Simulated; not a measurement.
## The (111) surface of orthorhombic SnSe in its 1x1 cell (cut with top plane Sn, bottom plane Sn), outermost plane spacing 0.28 Å in the ideal cut (in the relaxation 2 Se–Sn bonds formed; Se ended outermost)

Level of theory: PBE with D3(BJ) dispersion (plane waves to 420 eV, PAW).

Slab: 40 atoms, Se20Sn20, 13.0 Å thick at the start; k 5x3x1, smearing 0.025 eV, dipole-corrected; all atoms relaxed; symmetry of the start imposed; no spin, no spin-orbit, no U.

```
Property                                                                                      Value
-------------------------------------------------------------------  ------------------------------
surface energy (mean of both faces)                                                      0.43 J/m^2
surface energy before relaxation                                                          0.55 J/m²
ionisation potential (bulk valence edge below the top vacuum level)                         4.45 eV
electron affinity (the ionisation potential less the bulk band gap)                         4.01 eV
gap of the slab on its k-mesh                                                               0.87 eV
highest filled level below the top vacuum level                                             4.76 eV
energy released by relaxation                                                               1.14 eV
cost                                                                 around 80 core-minutes (rough)
```
